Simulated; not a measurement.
Take BaO in the rock salt structure (space group Fm-3m, No. 225; a = 5.5734 Å) as the base. Axes: x, y, z lie along the cube axes.

All numbers come from PBE (plane waves to 420 eV, PAW, spin-orbit coupling left out).

Strains are applied to the cell and any free atomic positions relax.

One change was made to it. Results:

```tsv
quantity	base	after
band gap	2.10 eV	2.05 eV
energy relative to the base (free energy F)	0 meV/atom	+0.3 meV/atom
```

Q: What was done to the base?
A. uniaxial strain ε_xx = +1.78 %
B. uniaxial strain ε_yy = −0.58 %
C. isotropic strain −2.20 %

A: B, uniaxial strain ε_yy = −0.58 %. For comparison, the band gap in the other runs: uniaxial strain ε_xx = +1.78 % gives 2.10 eV; isotropic strain −2.20 % gives 1.87 eV.

Whether these cells are dynamically stable was not tested.

The program is a quantum-chemistry and plane-wave code.
